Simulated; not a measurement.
Here is the system:

```xyz
2
Lattice="0.1371 2.3843 2.3843 2.3843 0.1371 2.3843 2.3843 2.3843 0.1371" Properties=species:S:1:pos:R:3 pbc="T T T"
B      0.0052     0.0052     0.0052
P      1.2212     1.2212     1.2212
```

Computed with r2SCAN with spin-orbit coupling, rigid bands (plane waves, PAW). Condition of this run: uniaxial stress along [111] of -28 GPa (compression positive) (the target of the relaxation). Geometry: cell and atoms relaxed with PBEsol, then loaded as said.

Problem. Predict the hole conductivity mass (n e² τ/σxx) at 300 K, from the diagonal element of σ along the Cartesian x axis (y and z are equivalent).

Solution. 0.37 mₑ. The tensor isn't isotropic: its off-diagonal elements are negative, so holes conduct worse along [111] than across it.

Problem. Predict the electron conductivity mass (n e² τ/σxx) at 300 K, from the same diagonal element.

Solution. 0.35 mₑ. Here the off-diagonal elements are positive, so electrons conduct better along [111] than across it.

Problem. And the band gap?

Solution. 1.01 eV at this level; semilocal functionals usually fall short of the measured gap.

Rigid bands, one relaxation time for all states, no polarons. Geometry: cell and atoms relaxed with PBEsol.
